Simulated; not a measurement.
## fcc Pd (1 1 1) on diamond (1 1 1) (film strained to the substrate, faces as cut)

A periodic stack without vacuum, fcc Pd (1 1 1) on diamond (1 1 1) (film strained to the substrate, faces as cut): substrate slab C56, film Pd12, surface cells [[-2, 2], [-2, 0]] and [[1, -2], [2, -1]], film strained by +4.6 and +4.6 %, faces C/C and Pd/Pd as cut (like faces can put a slab off its formula).

The start was prepared with a machine-learned potential, and the result is one local minimum, with the in-plane cell held and forces under 0.04 eV/Å; the film can end far from its bulk form. Both diamond faces are cut between the two closely spaced planes of a double layer, not at the usual wider gap, so each outermost C atom keeps only one bond to the carbon behind it. These atoms have bonded to each other in the plane, and the barriers belong to this reconstructed termination.

These are PBE (plane waves to 420 eV, PAW) values and carry that method's errors. Spin–orbit coupling is left out; the runs are not spin-polarised; PBE gaps are too small against experiment. Its k-point mesh 6×6×1, Fermi–Dirac width 0.05 eV.

The interface area comes out as 22.1 Å². The period comes out as 23.82 Å and the gaps between the outermost planes at the two interfaces is 1.51 and 1.36 Å. The C–Pd contacts across the interfaces within 1.22 times the sum of covalent radii is 12, mean 2.10 Å, the hole barrier (PBE, at the middle of a substrate layer that carries a field) is 0.93 eV and the electron barrier (PBE, at the middle of a substrate layer that carries a field) is 3.19 eV. The slope of the mean potential energy in the substrate comes out as -3.7 MV/cm × e.

```
Pd3C14
1.0
    5.05044     0.00025    -0.07198
    2.52573     4.37410     0.01327
    2.81606     1.72281    23.80222
C Pd
56 12
Direct
  0.98402   0.34799   0.03485
  0.62012   0.17959   0.03327
  0.88020   0.86005   0.03272
  0.73575   0.66393   0.03658
  0.03064   0.22751   0.09509
  0.53403   0.22615   0.09596
  0.02327   0.74360   0.09419
  0.55434   0.71403   0.09573
  0.69355   0.88454   0.12087
  0.20158   0.88469   0.11320
  0.69642   0.37925   0.11954
  0.19211   0.39332   0.11482
  0.67765   0.85529   0.18377
  0.18115   0.85527   0.18092
  0.67876   0.35298   0.18322
  0.17675   0.35883   0.18143
  0.33888   0.51346   0.20352
  0.83970   0.51158   0.20443
  0.33789   0.01406   0.20356
  0.84186   0.01065   0.20425
  0.32170   0.48369   0.26867
  0.82319   0.48190   0.26922
  0.32111   0.98384   0.26869
  0.82440   0.98171   0.26901
  0.98390   0.13884   0.29086
  0.48368   0.13997   0.29008
  0.98387   0.63935   0.29075
  0.48303   0.64018   0.29042
  0.96700   0.10904   0.35576
  0.46659   0.11062   0.35490
  0.96677   0.60989   0.35564
  0.46617   0.61036   0.35553
  0.62665   0.76906   0.37697
  0.12809   0.76519   0.37763
  0.62689   0.26655   0.37685
  0.12900   0.26628   0.37691
  0.60909   0.74063   0.44193
  0.11123   0.73478   0.44311
  0.61039   0.23671   0.44162
  0.11200   0.23636   0.44160
  0.27448   0.38687   0.46486
  0.77171   0.39646   0.46136
  0.26874   0.89567   0.46413
  0.77209   0.89645   0.46432
  0.25958   0.34996   0.53250
  0.75363   0.37189   0.52354
  0.24919   0.86549   0.52969
  0.75690   0.86717   0.53031
  0.90410   0.04568   0.55211
  0.42789   0.99029   0.55442
  0.91672   0.52345   0.54831
  0.41598   0.51994   0.54828
  0.81970   0.18331   0.61569
  0.48523   0.78279   0.61751
  0.83079   0.47966   0.60838
  0.48336   0.49077   0.60855
  0.81430   0.63754   0.68336
  0.13318   0.96517   0.68085
  0.44942   0.28692   0.68603
  0.43569   0.90458   0.77880
  0.77573   0.23279   0.77735
  0.09500   0.58215   0.77828
  0.07386   0.21387   0.86967
  0.42165   0.51354   0.86989
  0.72802   0.86247   0.87547
  0.68168   0.47198   0.97028
  0.08296   0.82859   0.95637
  0.32441   0.20143   0.97572
```
